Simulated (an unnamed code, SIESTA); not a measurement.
**Ga2HgTe4 (I-4, 7 atoms in the cell) computed with different codes at matched settings**

Self-consistent single point.

```
Ga2HgTe4
1.0
   -3.10161     3.10161     5.95895
    3.10161    -3.10161     5.95895
    3.10161     3.10161    -5.95895
Ga Hg Te
2 1 4
Direct
  0.50000   0.50000   0.00000
  0.25000   0.75000   0.50000
  0.00000   0.00000   0.00000
  0.60794   0.13692   0.02048
  0.86308   0.88356   0.47102
  0.11644   0.58746   0.97952
  0.41254   0.39206   0.52898
```

Shared settings, as the unnamed code writes them: kpoints.mp_grid.grid = 3 3 3; magnetization.spin_orbit = true; scf.occupations.method = fermi_dirac; scf.occupations.width = 0.01 eV. Potentials and cutoffs stand in the table.

```json
[
 {"code": "SIESTA", "model": "GGA PBEsol with spin-orbit coupling, numerical atomic orbitals DZP, PseudoDojo PBEsol fully relativistic norm-conserving potentials (rewritten from UPF to PSML)", "pressure (GPa)": "–", "largest force (eV/Å)": "0.479", "gap on the mesh (eV)": "0.451", "cutoff": "grid 350 Ry"},
 {"code": "unnamed code", "model": "PBEsol with spin-orbit coupling, default PAW files made with PBE", "pressure (GPa)": "-1.00", "largest force (eV/Å)": "0.126", "gap on the mesh (eV)": "0.403", "cutoff": "default"}
]
```

A dash marks a value that a program does not give, or that is left out as unsure.

Gaps are read on the mesh.

SIESTA uses small atom-centred bases, whose incompleteness enters pressures, forces and empty levels differently from a plane-wave cutoff.

The starting cell comes from a database of computed structures (which also holds hypothetical and non-ambient phases and stackings), without a prior relaxation at this level.

Keys are those of the unnamed code.
